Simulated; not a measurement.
## A computed series for Mg2Si: response to strain

The parent structure is Mg$_{2}$Si (space group Fm-3m, No. 225).

```xyz
3
Lattice="0.0000 3.1689 3.1689 3.1689 0.0000 3.1689 3.1689 3.1689 0.0000" Properties=species:S:1:pos:R:3 pbc="T T T"
Si     0.0000     0.0000     0.0000
Mg     1.5845     1.5845     1.5845
Mg     4.7534     4.7534     4.7534
```

Cartesian axes are those of the cell as printed.

Strains are applied to the cell and any free atomic positions relax; under biaxial strain the out-of-plane vector relaxes too.

Computed with plane-wave PAW DFT at the r2SCAN level (unnamed code 500 eV), no spin-orbit coupling.

Notes on the quantities. energy relative to the base: free energy F.

| change | energy relative to the base | gap character | band gap | volume per atom | smallest direct gap |
|---|---|---|---|---|---|
| base | 0 meV/atom | indirect, Γ → X | 0.45 eV | 21.22 Å³ | 2.48 eV |
| biaxial strain −3.83 %, plane normal [001], relaxed out of plane | +30 meV/atom | indirect, Γ → X | 0.20 eV | 19.92 Å³ | 2.35 eV |
| biaxial strain +2.41 %, plane normal [001], relaxed out of plane | +10 meV/atom | indirect, Γ → M | 0.30 eV | 22.07 Å³ | 2.15 eV |
| biaxial strain −4.44 %, plane normal [110], relaxed out of plane | +41 meV/atom | – | zero | 19.75 Å³ | – |
| biaxial strain −2.74 %, plane normal [111], relaxed out of plane | +15 meV/atom | indirect, Γ → F | 0.25 eV | 20.30 Å³ | 2.23 eV |
| biaxial strain −1.08 %, plane normal [111], relaxed out of plane | +2.2 meV/atom | indirect, Γ → F | 0.38 eV | 20.85 Å³ | 2.42 eV |
| isotropic strain −0.74 % | +2.0 meV/atom | indirect, Γ → X | 0.42 eV | 20.75 Å³ | 2.49 eV |
| isotropic strain +5.93 % | +103 meV/atom | indirect, Γ → X | 0.50 eV | 25.22 Å³ | 1.44 eV |
| uniaxial strain ε_xx = +2.38 % | +4.6 meV/atom | indirect, Γ → X | 0.40 eV | 21.72 Å³ | 2.28 eV |
| uniaxial strain ε_zz = +1.50 % | +1.9 meV/atom | indirect, Γ → X | 0.42 eV | 21.53 Å³ | 2.36 eV |

The mesh was chosen for an insulator and is coarse for the gapless case. No phonon test of stability was made. The final runs are not spin-polarised. A zero or small gap of Mg2Si under biaxial strain −3.83 %, plane normal [001], relaxed out of plane, Mg2Si under biaxial strain −4.44 %, plane normal [110], relaxed out of plane and Mg2Si under biaxial strain −2.74 %, plane normal [111], relaxed out of plane can be the functional's error rather than a property of the material. k-point labels follow each cell's own Brillouin zone.
